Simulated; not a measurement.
```yaml
crystal:
  lattice:
    - [17.00000, 0.00000, 0.00000]
    - [0.00000, 15.00000, 0.00000]
    - [0.00000, 0.00000, 2.65000]
  atoms:
    - { symbol: Pd, position: [0.34355, 0.50000, 0.00000] }
    - { symbol: Pd, position: [0.42148, 0.36443, 0.50000] }
    - { symbol: Pd, position: [0.42148, 0.63557, 0.50000] }
    - { symbol: Pd, position: [0.50000, 0.50000, 0.00000] }
    - { symbol: Pd, position: [0.57852, 0.36443, 0.50000] }
    - { symbol: Pd, position: [0.57852, 0.63557, 0.50000] }
    - { symbol: Pd, position: [0.65645, 0.50000, 0.00000] }
```

The numbers are results of PBE (plane waves to 420 eV, PAW), not measurements. Mesh 1×1×22. No spin polarisation, so a magnetic state wasn't tested. Isolated but for its images some 11 Å away. A model structure. It keeps the symmetry and period of its start, so it need not be a minimum against all distortions. Buckling under compression is shut out by symmetry and the short period.

Q: Say what this body is, and give its properties.

A: Bare Pd wire along [110], 7 atoms a period. An idealised model, cut from the bulk lattice.
- largest distance between nuclei across the axis: 5.32 Å
- energy over the bulk Pd: +855 meV/atom
- PBE gap: none (under 0.01 eV)
- work function (PBE): 4.84 eV
- axial stiffness dF/dε: 108 nN
